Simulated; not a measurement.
# CsBr: biaxial strain +3.08 %, plane normal [001], relaxed out of plane

Start from CsBr in the CsCl type structure (space group Pm-3m, No. 221; a = 4.242 Å). Axes: x, y, z lie along the cube axes.

Now apply this change: biaxial strain +3.08 %, plane normal [001], relaxed out of plane (Cartesian); in-plane vectors clamped, the third vector and the atoms free.

Level of theory: PBEsol, PAW, 420 eV (scalar-relativistic without spin-orbit coupling). Γ-centred 8×8×8 mesh, Fermi–Dirac width 0.05 eV.

* **Volume per atom**: 40.01 Å³ (base 38.17 Å³)
* **Space group**: P4/mmm (No. 123) (base Pm-3m (No. 221))
* **Shortest interatomic distance**: 3.733 Å (base 3.674 Å)
* **Energy relative to the base (free energy F)**: +7.5 meV/atom
* **Pressure (mean of the normal stresses, compression positive)**: -6.6 kbar (base 0.0 kbar)
* **Band gap**: 4.14 eV (base 4.45 eV)
* **Smallest direct gap**: 4.14 eV (base 4.45 eV)
* **Electron mass**: 0.30 mₑ (at Γ) (base 0.29 mₑ (at Γ))
* **Valley order (the lowest conduction-band minima on the path, energy above the VBM, named in the base's zone)**: Γ 4.14 eV; M along [110] 4.95 eV; M along [011] 5.06 eV (base Γ 4.45 eV; M along ⟨110⟩ 5.16 eV)
* **Out-of-plane strain**: -1.35 %
* **Ratio −ε⊥/ε∥**: 0.44
* **Mean in-plane stress (compression positive)**: -1.0 GPa

Final structure (turned so that z lies along the plane normal):

```
CsBr
1.0
    4.37269     0.00000     0.00000
    0.00000     4.37269     0.00000
    0.00000     0.00000     4.18468
Cs Br
1 1
Direct
  0.00000   0.00000   0.00000
  0.50000   0.50000   0.50000
```

Effective masses come from finite differences of ±0.01 Å⁻¹. Gaps are Kohn–Sham eigenvalue differences; semilocal functionals usually give less than the measured gap. No phonon test of stability was made.
